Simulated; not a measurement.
Given:

```
CsPbBr3
1.0
    6.17686     0.00000     0.00000
    0.00000     5.98065     0.00000
    0.00000     0.00000     5.98065
Cs Pb Br
1 1 3
Cartesian
  0.00000   0.00000   0.00000
  3.08843   2.99032   2.99032
  0.00000   2.99032   2.99032
  3.08843   2.99032   0.00000
  3.08843   0.00000   2.99032
```

No spin polarisation.

Method: plane-wave PAW DFT at the PBE level (unnamed code 420 eV), no spin-orbit coupling, earlier PAW set. Γ-centred 6×6×6 mesh, Fermi–Dirac width 0.05 eV.

Problem. Predict the electron mass, band gap, hole mass and gap character.

Solution. 
```json
{
  "electron_mass": "0.10 mₑ along x, 0.82 mₑ across (at R)",
  "band_gap": "1.73 eV",
  "hole_mass": "0.23 mₑ along x, 0.17 mₑ across (at R)",
  "gap_character": "direct at A"
}
```

With Pb present, leaving out spin-orbit coupling can change the band edges. Load acts through the strain it causes; cell and atoms are relaxed under it. Effective masses come from finite differences of ±0.01 Å⁻¹. Beyond what the load breaks, stability against distortions was not tested. The cell was made from CsPbBr3 in the cubic perovskite structure (space group Pm-3m, No. 221) by this change: uniaxial stress, 1 GPa tension along x. Many cubic perovskites are stable only at high temperature; tilts and polar distortions were not tested. This is not the structure that CsPbBr3 has at room temperature and ambient pressure.
